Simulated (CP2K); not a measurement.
**Convergence study of the k-point mesh for GaAs (R3m, 2 atoms in the cell)**

```
CELL_PARAMETERS angstrom
      4.01513     0.00000     0.00000
      2.00757     3.47720     0.00000
      2.00757     1.15907     3.27834
ATOMIC_POSITIONS crystal
  Ga 0.00508 0.00508 0.00508
  As 0.25000 0.25000 0.25000
```

Computed with PBEsol, GPW, DZVP-MOLOPT-SR-GTH basis, GTH-PBE potentials (GTH_POTENTIALS) in CP2K 2026.2.

Base settings: CUTOFF = 600 Ry; REL_CUTOFF = 50 Ry; SMEAR/METHOD = FERMI_DIRAC; ELECTRONIC_TEMPERATURE = 232.09 K; KPOINTS/SCHEME = MONKHORST-PACK 3 3 3; XC_FUNCTIONAL = PBE:PBESOL; Ga/BASIS_SET = DZVP-MOLOPT-SR-GTH-q13; Ga/POTENTIAL = GTH-PBE-q13; As/BASIS_SET = DZVP-MOLOPT-SR-GTH-q5; As/POTENTIAL = GTH-PBE-q5.

Moved along: GAMMA_CENTERED.

The second cell is the first with its lattice scaled by 0.98.

Only quantities that move along the ladder and can be compared are tabulated.

The starting cell has typed, rounded lattice constants, without a prior relaxation at this level. Its lattice was rescaled by up to half a per cent. One atom was moved a little off its site on purpose. Values carry the incompleteness of an atom-centred basis. The potentials were made for another functional than the one used.

| KPOINTS/SCHEME | free energy less the last step's (meV/atom) | energy of the compressed cell less the first (meV/atom) | pressure (GPa) | largest difference of a force vector from the last step's (eV/Å) | gap on the mesh (eV) |
|---|---|---|---|---|---|
| MONKHORST-PACK 2 2 2 | 1267.48 | 84.34 | 7.41 | 0.045 | 0.140 |
| MONKHORST-PACK 3 3 3 | 310.00 | 40.81 | 2.38 | 0.024 | 0.178 |
| MONKHORST-PACK 4 4 4 | 96.99 | 31.87 | 1.39 | 0.011 | 0.194 |
| MONKHORST-PACK 5 5 5 | 35.16 | 29.58 | 1.14 | 0.006 | 0.202 |
| MONKHORST-PACK 6 6 6 | 14.27 | 29.06 | 1.09 | 0.003 | 0.205 |
| MONKHORST-PACK 7 7 7 | 6.32 | 29.01 | 1.09 | 0.002 | 0.207 |
| MONKHORST-PACK 8 8 8 | 3.00 | 29.08 | 1.10 | 0.001 | 0.207 |
| MONKHORST-PACK 9 9 9 | 1.51 | 29.15 | 1.11 | 0.001 | 0.208 |
| MONKHORST-PACK 10 10 10 | 0.79 | 29.21 | 1.12 | 0.001 | 0.208 |
| MONKHORST-PACK 11 11 11 | 0.43 | 29.25 | 1.12 | 0.000 | 0.208 |
| MONKHORST-PACK 12 12 12 | 0.23 | 29.28 | 1.13 | 0.000 | 0.208 |
| MONKHORST-PACK 13 13 13 | 0.12 | 29.31 | 1.13 | 0.000 | 0.208 |
| MONKHORST-PACK 14 14 14 | 0.06 | 29.32 | 1.13 | 0.000 | 0.208 |
| MONKHORST-PACK 16 16 16 | 0.00 | 29.34 | 1.13 | 0.000 | 0.208 |

Coarsest KPOINTS/SCHEME that holds the energy of the compressed cell less the first within 2 meV/atom of the last step, with all finer ones: MONKHORST-PACK 5 5 5; the step before is off by 2.5 meV/atom.

Coarsest KPOINTS/SCHEME that holds the pressure within 0.2 GPa of the last step, with all finer ones: MONKHORST-PACK 5 5 5; the step before is off by 0.25 GPa.

The energy difference between the two cells stays within 1 meV/atom of the last step's from MONKHORST-PACK 5 5 5 on, the total only from MONKHORST-PACK 10 10 10 on: much of the error is common to both cells and cancels.
